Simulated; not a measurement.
KTaO3: biaxial strain +1.80 %, plane normal [001], relaxed out of plane

The parent structure is KTaO3 in the cubic perovskite structure (space group Pm-3m, No. 221; a = 3.952 Å). Axes: x, y, z lie along the cube axes.

One thing is altered: tensile biaxial strain of 1.80 % in the plane normal to [001], as in epitaxy on a mismatched substrate; the out-of-plane cell vector relaxes, while symmetry holds the atoms at their centrosymmetric sites.

Computed with LDA (plane waves to 420 eV, PAW, no spin-orbit coupling). Settings: 8×8×8 k-points, 0.05 eV Fermi–Dirac smearing.

| quantity | base | changed | shift |
|---|---|---|---|
| volume per atom | 12.34 Å³ | 12.72 Å³ | +0.374 Å³ |
| space group | Pm-3m (No. 221) | P4/mmm (No. 123) | – |
| shortest interatomic distance | 1.976 Å | 1.965 Å | -0.011 Å |
| energy relative to the base (free energy F) | 0 meV/atom | +13 meV/atom | +13 meV/atom |
| pressure (mean of the normal stresses, compression positive) | -0.1 kbar | -58.9 kbar | -58.86 kbar |
| band gap | 2.13 eV | 2.02 eV | -0.11 eV |
| gap character | – | indirect, A → Γ | – |
| smallest direct gap | 2.73 eV | 2.64 eV | -0.09 eV |
| out-of-plane strain | – | -0.58 % | – |
| ratio −ε⊥/ε∥ | – | 0.32 | – |
| mean in-plane stress (compression positive) | – | -8.8 GPa | – |

Final structure (turned so that z lies along the plane normal):

```xyz
5
Lattice="4.0231 0.0000 0.0000 0.0000 4.0231 0.0000 0.0000 0.0000 3.9291" Properties=species:S:1:pos:R:3 pbc="T T T"
K      0.0000     0.0000     0.0000
Ta     2.0116     2.0116     1.9646
O      2.0116     0.0000     1.9646
O      0.0000     2.0116     1.9646
O      2.0116     2.0116     0.0000
```

Spin-orbit coupling, missing from the scalar runs, can matter with Ta. No phonon test of stability was made, and polar off-centring of the atoms, which tensile strain favours in this incipient ferroelectric, was not tried: the strained values are those of the non-polar structure. k-point labels follow each cell's own Brillouin zone.

The program is a first-principles code.
